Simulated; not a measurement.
Results of HSE06 (plane waves, PAW) for TeO2 (P4₁2₁2, No. 92).

Numerical settings: plane-wave cutoff 500 eV, 4×4×4 k mesh, gaussian smearing 0.02 eV, scalar-relativistic PAW data made under PBE.

Cell (relaxed with r²SCAN):

O2Te is modelled in the tetragonal space group P4₁2₁2 (No. 92), Pearson symbol tP12. Cell: a = b = 4.8449 Å, c = 7.7025 Å, α = β = γ = 90.00°. Te on 4a sees 2 O at 1.885 Å and 2 O at 2.126 Å. O on 8b is surrounded by 1 Te at 1.885 Å and 1 Te at 2.126 Å (bent). (Neighbours: up to the widest gap in distance over summed covalent radii, below 1.35, at either atom.)

Give the computed band gap.


- band gap = 4.18 eV (on the SCF k mesh)

Note: cell and atoms aren't relaxed at this level (largest force component 0.34 eV/Å, pressure -1.6 GPa).

Spin–orbit coupling is not included.

The computed numbers hold no vibrational or temperature effects.
